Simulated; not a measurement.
This concerns the surface energy of the HfC(100) slab, the mean of its two faces. Reaction: 4 HfC (rock salt) → cell A.

Cell A: a slab of HfC (rock salt, Fm-3m) cut along (100), 8 atoms, oblique cell of 3.29 × 4.65 Å (10.8 Å²), symmetry P4/nmm, 7.0 Å thick under 16 Å of vacuum, in-plane vectors held at the crystal's; planes from bottom to top: HfC × 4; all atoms within 0.5 Å of the crystal's sites, so no reconstruction; spin state with PBE: run without spin, k-point mesh 13×9×1.
```
HfC
1.0
    3.28905     0.00000     0.00000
   -3.28905     3.28905     0.00000
    0.00000     0.00000    22.97714
C Hf
4 4
Direct
  0.00000   0.00000   0.34796
  0.00000   0.50000   0.44919
  0.00000   0.00000   0.55081
  0.00000   0.50000   0.65204
  0.00000   0.00000   0.45024
  0.00000   0.50000   0.35199
  0.00000   0.00000   0.64801
  0.00000   0.50000   0.54976
```

Reference: HfC (rock salt, Fm-3m), 2 atoms in the cell, a perfect crystal on lattice vectors that match the other cells', k-point mesh 13×9×13 on the run's own vectors.

Computed with an electronic-structure code (plane waves, PAW), the program's default PAW set, cutoff 420 eV, 500 eV for r2SCAN. The structures are at rest with PBE, within the held lattices; other levels are single points on them. Neutral cells; Fermi-Dirac smearing of at most 0.05 eV in the solids, energies taken to zero width. The lattices are those relaxed with PBE, so at other levels the solids can be strained, which adds to the spread. A dispersion term (D3(BJ), or D4 for r2SCAN) was computed beside these levels and is taken off wherever the name lacks it. Static lattices, no vibrational contributions. Cells are local rest points, mostly with their start's symmetry. Spin-orbit coupling is left out. Values are for these cell sizes.

What is the computed value (PBE)?

1.75 J/m², for 4 HfC (rock salt) → cell A.

List the value at the remaining levels and say how far they part.


```
Level   value (J/m²)  less PBE
------  ------------  --------
r2SCAN          1.91      0.16
```

The levels span 0.16 J/m², from PBE (1.75) to r2SCAN (1.91).

The program is a code for electronic structure.
